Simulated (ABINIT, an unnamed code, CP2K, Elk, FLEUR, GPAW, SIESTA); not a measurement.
**Code comparison for AlN (F-43m, 2 atoms in the cell)**

Self-consistent single point.

```
AlN
1.0
    0.00000     2.19382     2.19382
    2.19382     0.00000     2.19382
    2.19382     2.19382     0.00000
Al N
1 1
Direct
  0.00000   0.00000   0.00000
  0.75000   0.75000   0.75000
```

Shared settings, as the unnamed code writes them: kpoints.mp_grid.grid = 9 9 9; scf.occupations.method = fermi_dirac; scf.occupations.width = 0.0037 Ry. Potentials and cutoffs stand in the table.

```tsv
code	model	gap on the mesh (eV)	cutoff
SIESTA	LDA PW92, numerical atomic orbitals DZP, PseudoDojo LDA standard norm-conserving potentials (rewritten from UPF to PSML)	3.442	grid 350 Ry
unnamed code	LDA (PW92), PAW files made with PBE	3.415	30.9 Ry
Elk	LDA (PW92), all-electron FP-LAPW, Elk's shipped species files, default APW+lo basis	3.424	rgkmax 7
GPAW	LDA (Perdew-Wang 92), GPAW PAW datasets LDA (gpaw-data 1.0.1)	3.413	950 eV
FLEUR	LDA (Perdew-Zunger), all-electron FLAPW (FLEUR), scalar-relativistic valence	3.421	Kmax 4.5 1/bohr
ABINIT	LDA (PW92), PAW (JTH v2.0 LDA PAW)	3.406	26 Ha
CP2K	LDA (Pade form), GPW, DZVP-MOLOPT-SR-GTH basis, GTH-PADE potentials (GTH_POTENTIALS)	3.423	grid 400 Ry
```

Gaps are read on the mesh. The 9 9 9 mesh contains Γ but not X, where zinc-blende AlN has its conduction-band minimum, so all these values lie somewhat above LDA's own indirect gap at this lattice constant. LDA itself underestimates the real gap.

The spread over the programs that give each value: gap on the mesh within 0.036 eV.

SIESTA and CP2K use small atom-centred bases, whose incompleteness enters pressures, forces and empty levels differently from a plane-wave cutoff. Elk and FLEUR treat all electrons, but the usual bases taken here (sphere radii, linearisation, local orbitals, empty states) were not tested for convergence, so the values are no reference for the others. In the pressure, SIESTA (by 1.14) lies more than 1 GPa from the median of the plane-wave programs.

The starting cell comes from a database of computed structures (which also holds hypothetical and non-ambient phases and stackings), without a prior relaxation at this level. Its lattice was rescaled by a random factor within 2.5 % of one.

Keys are those of the unnamed code.
